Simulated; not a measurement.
Base system: GaSb in the zinc blende structure (space group F-43m, No. 216).

```
GaSb
1.0
    0.00000     3.10671     3.10671
    3.10671     0.00000     3.10671
    3.10671     3.10671     0.00000
Ga Sb
1 1
Direct
  0.00000   0.00000   0.00000
  0.25000   0.25000   0.25000
```

Cartesian axes are those of the cell as printed.

The values are results of PBE, spin-orbit coupling left out, not measurements.

Base values:

```
Item                             Value
-----------------------------  -------
Pressure                       0.0 GPa
Shortest interatomic distance  2.690 Å
```

Modification: biaxial strain −0.83 %, plane normal [111], relaxed out of plane (Cartesian); in-plane vectors clamped, the third vector and the atoms free.

**Question.** Estimate the effect on the energy relative to the base, pressure and shortest interatomic distance.

**Answer.** The energy rises by 1.4 meV/atom; the pressure (mean of the normal stresses, compression positive) goes from zero to 0.6 GPa; the shortest interatomic distance shrinks by 0.0146 Å (2.690 Å → 2.676 Å).

Whether these cells are dynamically stable was not tested. All final runs are without spin polarisation.
